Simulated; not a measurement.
Cell and atoms of liquid or glassy (it is in mid-quench) C₁₂₈: The frame is taken from the quench, at a set temperature of 3262 K (mean kinetic temperature of the ramp that ends there 3637 K), run with the CHGNet potential and a short-range wall. The volume is set by the preparation, not predicted. It is a model cell: composition and starting density were chosen by hand, and all elements were melted together. Levels lie close to the Fermi energy in this frame, and no moments were tried. The stretch lasted under a few ps.

```
C
1.0
   10.27102     0.00000     0.00000
    0.00000    10.27102     0.00000
    0.00000     0.00000    10.27102
C
128
Direct
  0.83573   0.74440   0.76594
  0.10162   0.98335   0.97574
  0.72833   0.57883   0.37397
  0.80548   0.39554   0.21117
  0.36983   0.09800   0.78460
  0.90396   0.49634   0.88398
  0.17936   0.19454   0.06434
  0.13115   0.32300   0.07754
  0.19869   0.60122   0.57593
  0.55802   0.41653   0.44920
  0.45377   0.54328   0.11268
  0.95825   0.61397   0.46623
  0.82098   0.51170   0.30552
  0.94615   0.06871   0.45394
  0.35647   0.87958   0.48334
  0.55872   0.40463   0.29199
  0.34675   0.39921   0.54412
  0.94242   0.96769   0.15658
  0.20205   0.40789   0.98072
  0.33342   0.73304   0.43714
  0.41117   0.21634   0.10997
  0.58216   0.90166   0.53755
  0.56815   0.44376   0.79314
  0.68532   0.98994   0.30700
  0.71048   0.42731   0.78721
  0.42669   0.22442   0.77173
  0.19957   0.59284   0.29557
  0.64876   0.00900   0.60098
  0.41812   0.09995   0.46625
  0.76717   0.98261   0.72635
  0.47043   0.99721   0.17760
  0.21852   0.31637   0.50164
  0.10463   0.65768   0.81570
  0.48689   0.33038   0.51408
  0.10625   0.64591   0.94540
  0.17168   0.79654   0.78665
  0.12345   0.12418   0.95304
  0.28251   0.77759   0.68174
  0.30132   0.88417   0.60535
  0.93916   0.25496   0.82182
  0.17377   0.03321   0.76556
  0.31777   0.43521   0.00802
  0.54676   0.30039   0.81624
  0.44772   0.96334   0.42220
  0.87125   0.15482   0.35885
  0.44981   0.71639   0.38575
  0.80576   0.88345   0.95690
  0.80088   0.87159   0.32245
  0.60928   0.55169   0.49221
  0.04850   0.69030   0.40131
  0.39054   0.34673   0.10646
  0.84644   0.65165   0.18525
  0.93150   0.06535   0.59003
  0.24038   0.17130   0.46591
  0.18227   0.04322   0.33382
  0.12195   0.93072   0.81904
  0.05984   0.32531   0.18742
  0.90915   0.30661   0.16281
  0.75806   0.84607   0.82312
  0.55921   0.66337   0.48995
  0.12710   0.38442   0.81955
  0.61967   0.66611   0.89335
  0.87905   0.95898   0.64201
  0.91874   0.50240   0.40024
  0.10050   0.59157   0.65935
  0.22249   0.19760   0.33179
  0.42541   0.85780   0.81817
  0.23288   0.70464   0.17276
  0.06035   0.00598   0.38240
  0.96959   0.59593   0.61699
  0.33820   0.97324   0.12197
  0.75287   0.77805   0.18063
  0.54203   0.92594   0.29727
  0.52092   0.14138   0.16794
  0.98304   0.38107   0.79773
  0.53856   0.64107   0.12413
  0.39448   0.98887   0.87194
  0.24335   0.49749   0.50325
  0.73073   0.80236   0.04646
  0.12291   0.29764   0.60560
  0.69508   0.28867   0.76436
  0.24194   0.66762   0.02108
  0.68167   0.30596   0.22768
  0.03425   0.92035   0.07547
  0.30059   0.15459   0.05392
  0.16978   0.18462   0.82085
  0.96145   0.60369   0.97424
  0.92785   0.71892   0.66442
  0.63965   0.16834   0.20905
  0.75719   0.07452   0.83591
  0.78155   0.79048   0.44135
  0.24803   0.00875   0.65075
  0.61829   0.15522   0.57079
  0.87243   0.19105   0.08978
  0.82111   0.21790   0.82294
  0.21731   0.46207   0.33914
  0.98088   0.31083   0.57117
  0.20209   0.29417   0.73089
  0.65599   0.79356   0.46137
  0.47998   0.41378   0.17791
  0.72149   0.22543   0.61530
  0.79928   0.02571   0.95116
  0.94516   0.92360   0.28145
  0.86185   0.22488   0.57251
  0.23381   0.96082   0.21117
  0.73148   0.11028   0.32005
  0.49790   0.20777   0.50089
  0.33325   0.25592   0.66693
  0.18675   0.83772   0.24310
  0.16195   0.35116   0.28649
  0.63204   0.69224   0.22371
  0.05470   0.82967   0.31634
  0.52177   0.55234   0.86979
  0.86235   0.06063   0.08406
  0.73611   0.64717   0.81761
  0.91329   0.27286   0.35940
  0.91209   0.60130   0.08685
  0.29500   0.13101   0.57904
  0.80326   0.52762   0.80097
  0.19125   0.68278   0.43065
  0.35458   0.74539   0.79562
  0.31583   0.02355   0.00743
  0.37936   0.60262   0.85878
  0.53559   0.78517   0.29912
  0.95799   0.37061   0.43704
  0.88196   0.82583   0.56572
  0.33892   0.56208   0.98804
  0.60608   0.72236   0.02012
```

Method: PBE-D3(BJ), scalar-relativistic without spin-orbit coupling (plane waves to 420 eV, PAW). Sampling: one k-point at (1/4, 1/4, 1/4); Fermi-Dirac width 0.1 eV; no spin polarisation. One k-point is coarse where levels lie close to the Fermi energy, as here: forces can move by some tenths of an eV/Å on a denser mesh.

Q: What static pressure (without the ions' kinetic part) does the frame have on this sampling and cutoff?

A: -2.90 GPa

Q: Give the DFT forces beside those of the CHGNet potential, and the mean absolute difference of the components.

A: 
| atom | Fx | Fy | Fz | Fx CHGNet | Fy CHGNet | Fz CHGNet |
|---|---|---|---|---|---|---|
| C1 | -4.31 | -1.44 | 2.56 | -3.50 | -0.97 | 1.92 |
| C2 | -0.83 | 0.02 | -4.59 | -0.76 | -1.42 | -4.66 |
| C3 | -5.33 | 2.59 | 0.85 | -5.37 | 1.09 | 2.44 |
| C4 | -3.10 | -4.45 | 2.13 | -2.46 | -3.94 | 0.94 |
| C5 | 4.69 | -0.03 | 3.23 | 3.87 | -1.03 | 3.02 |
| C6 | 3.58 | 0.11 | -2.61 | 3.06 | -0.33 | -2.79 |
| C7 | -1.84 | 0.57 | -2.00 | -2.91 | -0.21 | -2.16 |
| C8 | 3.14 | 0.27 | -2.55 | 1.11 | 0.29 | -0.81 |
| C9 | 2.68 | 0.15 | -3.01 | 0.93 | 1.76 | -4.50 |
| C10 | 3.21 | 5.73 | -3.72 | 1.84 | 3.71 | -2.83 |
| C11 | 1.34 | 2.22 | 0.94 | 1.56 | 2.11 | -0.14 |
| C12 | 0.79 | -1.48 | 1.88 | 1.27 | -1.17 | 1.39 |
| C13 | 1.36 | -0.81 | -4.93 | 0.91 | -0.22 | -4.54 |
| C14 | 4.23 | -1.15 | -2.60 | 3.07 | -1.23 | -0.73 |
| C15 | -0.96 | -4.45 | -0.91 | -1.03 | -4.97 | -1.75 |
| C16 | 3.16 | -2.70 | 0.16 | 2.63 | -3.18 | -0.78 |
| C17 | -0.63 | -5.03 | 0.34 | -1.92 | -4.08 | 0.61 |
| C18 | 0.69 | 0.19 | -3.11 | 0.04 | 0.16 | -1.96 |
| C19 | -10.21 | -4.26 | -3.44 | -9.72 | -4.12 | -3.50 |
| C20 | -5.33 | 5.62 | 0.09 | -2.59 | 5.94 | -0.37 |
| C21 | 0.02 | -1.23 | -0.58 | -0.60 | 0.42 | -0.54 |
| C22 | 3.34 | 2.44 | -0.74 | 2.63 | 1.56 | -1.13 |
| C23 | 0.69 | 0.07 | 3.70 | 0.76 | 0.06 | 3.14 |
| C24 | 1.74 | -5.68 | 2.06 | 1.61 | -4.67 | 1.27 |
| C25 | -2.17 | -0.18 | -2.46 | -2.59 | -0.22 | -1.43 |
| C26 | 1.61 | -1.75 | -0.47 | 0.65 | 0.28 | -0.93 |
| C27 | 1.38 | 2.74 | -0.90 | 0.75 | 4.67 | -0.63 |
| C28 | -2.06 | -0.24 | -0.13 | -0.85 | -0.49 | 0.14 |
| C29 | -1.15 | -0.01 | 1.64 | -1.55 | 1.46 | 1.88 |
| C30 | -3.36 | -1.70 | 1.23 | -3.49 | -2.69 | 0.36 |
| C31 | 0.59 | 1.30 | 0.84 | 1.95 | 1.46 | 1.58 |
| C32 | 0.00 | 1.25 | 3.24 | 0.02 | -1.27 | 1.88 |
| C33 | 4.02 | 4.44 | -5.21 | 2.77 | 3.22 | -4.75 |
| C34 | -5.04 | 7.26 | 0.33 | -4.80 | 7.05 | -0.14 |
| C35 | -0.66 | -1.18 | 2.63 | -0.28 | -1.58 | 0.39 |
| C36 | -0.51 | -1.57 | -1.55 | -0.52 | -1.50 | -1.84 |
| C37 | -0.88 | 1.23 | -0.85 | -1.42 | 3.30 | 0.41 |
| C38 | -4.17 | -1.79 | 2.44 | -3.37 | -1.08 | 2.81 |
| C39 | -0.95 | 4.96 | -0.66 | -0.81 | 3.19 | -0.33 |
| C40 | 1.39 | 1.15 | -0.17 | 0.21 | 1.64 | -0.68 |
| C41 | 0.57 | 3.85 | -4.33 | 0.85 | 4.31 | -4.36 |
| C42 | 2.77 | -7.15 | 2.73 | 3.19 | -5.26 | 2.13 |
| C43 | -0.96 | -0.72 | -3.34 | -0.56 | -0.76 | -2.77 |
| C44 | 2.61 | 2.72 | 2.30 | 1.38 | 1.44 | 2.88 |
| C45 | -3.97 | -5.35 | 1.98 | -2.71 | -2.78 | 0.95 |
| C46 | 3.72 | -2.74 | 0.63 | 2.86 | -3.24 | 0.58 |
| C47 | -5.32 | -2.51 | -2.82 | -5.11 | -1.00 | -1.65 |
| C48 | -0.13 | 1.00 | -2.31 | -0.09 | 1.39 | -3.28 |
| C49 | 3.12 | -7.29 | -3.84 | 4.62 | -5.80 | -5.51 |
| C50 | 1.94 | 6.50 | -2.04 | 1.92 | 6.11 | -2.12 |
| C51 | 0.93 | -0.08 | -1.32 | 1.27 | 0.43 | -0.16 |
| C52 | 1.08 | -0.95 | -0.94 | 0.48 | -1.01 | -0.62 |
| C53 | -1.52 | 2.85 | -3.38 | -2.57 | 3.35 | -2.75 |
| C54 | -0.29 | 5.38 | -4.23 | -0.78 | 5.32 | -2.64 |
| C55 | -0.07 | 2.48 | -5.80 | -0.42 | 2.64 | -3.52 |
| C56 | -0.10 | -4.08 | 5.77 | -0.48 | -3.39 | 5.71 |
| C57 | -3.46 | 2.09 | 0.52 | -0.43 | 2.02 | -1.22 |
| C58 | 1.68 | 0.04 | 0.93 | 0.65 | 0.31 | 0.73 |
| C59 | 3.96 | 3.70 | -2.50 | 4.20 | 3.12 | -2.91 |
| C60 | -1.74 | 7.57 | -1.61 | -1.57 | 7.90 | -2.19 |
| C61 | 0.84 | 3.14 | 1.76 | 1.72 | 0.73 | 1.90 |
| C62 | -1.54 | -3.05 | -0.73 | -1.08 | -3.07 | -0.12 |
| C63 | -1.28 | -1.92 | -0.81 | -0.15 | -2.62 | -1.91 |
| C64 | 1.95 | -3.05 | 0.82 | 1.09 | -1.13 | 1.08 |
| C65 | -4.10 | 0.11 | 5.07 | -2.64 | 0.06 | 5.91 |
| C66 | -1.74 | -2.96 | 0.14 | -1.05 | -1.30 | -0.11 |
| C67 | -0.92 | 2.93 | 2.44 | -0.73 | 1.51 | 2.23 |
| C68 | -2.33 | -1.55 | 1.34 | -1.65 | -1.31 | 1.92 |
| C69 | -2.58 | -1.35 | 0.12 | -1.38 | -1.69 | -0.86 |
| C70 | 1.76 | 1.66 | -1.94 | 0.58 | 2.90 | -1.56 |
| C71 | 4.18 | -2.33 | 6.49 | 2.66 | -2.39 | 4.44 |
| C72 | 0.83 | -4.25 | 4.30 | 0.89 | -4.09 | 3.66 |
| C73 | -2.69 | 4.03 | -1.72 | -1.43 | 3.83 | -1.74 |
| C74 | -5.12 | -4.42 | -2.26 | -4.19 | -4.48 | -0.86 |
| C75 | 3.06 | 1.70 | 5.36 | 1.48 | 2.44 | 5.27 |
| C76 | 5.26 | 4.23 | -1.24 | 2.62 | 1.45 | -1.09 |
| C77 | -1.25 | -1.29 | 1.16 | -0.80 | 0.61 | 0.53 |
| C78 | 3.86 | -4.04 | -1.59 | 4.71 | -4.30 | -1.67 |
| C79 | -1.82 | 0.99 | 0.41 | -0.87 | 1.10 | 1.13 |
| C80 | -3.11 | 0.44 | -1.31 | -1.19 | 0.77 | -1.69 |
| C81 | 2.42 | -0.39 | -0.25 | 3.98 | -1.06 | -1.01 |
| C82 | -4.25 | 0.15 | 4.86 | -3.42 | -0.98 | 4.62 |
| C83 | -1.17 | 5.08 | 0.62 | -1.05 | 3.92 | 1.04 |
| C84 | 2.02 | 1.28 | -1.69 | 1.41 | 1.85 | -1.31 |
| C85 | 3.35 | -0.69 | 0.61 | 4.05 | -0.42 | -0.09 |
| C86 | -2.31 | -8.90 | 1.34 | -1.65 | -8.81 | 1.20 |
| C87 | 4.41 | -3.22 | -3.10 | 3.52 | -2.73 | -2.77 |
| C88 | -4.92 | 3.19 | -1.53 | -4.55 | 2.42 | -1.53 |
| C89 | 4.34 | 6.31 | 2.91 | 4.81 | 5.06 | 3.22 |
| C90 | 4.21 | 3.19 | 0.75 | 4.33 | 3.97 | 0.96 |
| C91 | 6.95 | 0.93 | -0.21 | 5.43 | 1.63 | 1.04 |
| C92 | 2.70 | 2.11 | -1.31 | 1.69 | 3.17 | -0.76 |
| C93 | -0.66 | -4.61 | -1.32 | 1.15 | -2.38 | 0.15 |
| C94 | 0.90 | 2.06 | 1.67 | 0.71 | 0.91 | 1.86 |
| C95 | -7.01 | -4.24 | -0.03 | -5.61 | -3.53 | 0.10 |
| C96 | -0.63 | 3.99 | 1.33 | -0.82 | 2.72 | 0.80 |
| C97 | 1.12 | 0.34 | -0.82 | -0.44 | 0.65 | -0.04 |
| C98 | -3.11 | -1.38 | -0.16 | -3.11 | -0.60 | 1.14 |
| C99 | -10.54 | -1.34 | 5.17 | -7.63 | -1.82 | 5.77 |
| C100 | -0.76 | 6.41 | 1.30 | -1.14 | 4.42 | 0.79 |
| C101 | 3.92 | 4.04 | 1.15 | 1.37 | 2.34 | 0.93 |
| C102 | 1.44 | -3.37 | 3.66 | 1.15 | -3.12 | 2.81 |
| C103 | -1.01 | -3.17 | 2.98 | -0.22 | -3.26 | 2.63 |
| C104 | -0.75 | -1.97 | 4.55 | 0.24 | -2.57 | 4.25 |
| C105 | -1.86 | -1.47 | 5.00 | -2.13 | -1.91 | 4.11 |
| C106 | -0.15 | 0.35 | -2.96 | -1.51 | 0.93 | -3.69 |
| C107 | 4.36 | -9.47 | 0.18 | 3.71 | -8.55 | -0.45 |
| C108 | -2.24 | 2.95 | 1.28 | -1.31 | 0.73 | 2.07 |
| C109 | -2.10 | -3.71 | -2.68 | -1.89 | -2.52 | -2.64 |
| C110 | -0.14 | -4.19 | 0.53 | 0.27 | -3.83 | 0.93 |
| C111 | -1.43 | 1.38 | 3.97 | -1.63 | 2.44 | 3.33 |
| C112 | 0.56 | -1.45 | 1.01 | 0.27 | -1.13 | 0.29 |
| C113 | -0.23 | 2.57 | -4.20 | -1.01 | 2.63 | -3.32 |
| C114 | -1.25 | 3.78 | -2.84 | -1.09 | 3.17 | -2.82 |
| C115 | 3.51 | 2.12 | -0.81 | 2.24 | 1.50 | -1.05 |
| C116 | -0.09 | 3.23 | -1.36 | 0.21 | 2.06 | -1.26 |
| C117 | -2.84 | 2.42 | 4.78 | -2.28 | 1.84 | 3.55 |
| C118 | 2.27 | -3.13 | 1.19 | 3.20 | -2.95 | 0.58 |
| C119 | -3.62 | -2.82 | 1.85 | -2.68 | -2.06 | 2.03 |
| C120 | 2.18 | -1.85 | -0.10 | 2.32 | -4.01 | 0.98 |
| C121 | 2.38 | -1.75 | 1.89 | 2.47 | -1.99 | 1.44 |
| C122 | 1.96 | -0.64 | -8.01 | 2.11 | -0.08 | -4.86 |
| C123 | 3.53 | 0.38 | -0.56 | 2.83 | 1.42 | 0.32 |
| C124 | 2.76 | -2.52 | 1.32 | 1.28 | -2.51 | -0.26 |
| C125 | -0.87 | 2.24 | 0.57 | -0.78 | -0.13 | 0.55 |
| C126 | -0.01 | -0.81 | 1.93 | 0.08 | 0.25 | 1.87 |
| C127 | 2.29 | 6.68 | 1.18 | 2.90 | 5.83 | 1.69 |
| C128 | 2.13 | 0.36 | -2.93 | 1.79 | -0.03 | -3.16 |
(forces in eV/Å)
Mean absolute difference 0.745 eV/Å against an r.m.s. DFT component of 3.02 eV/Å.
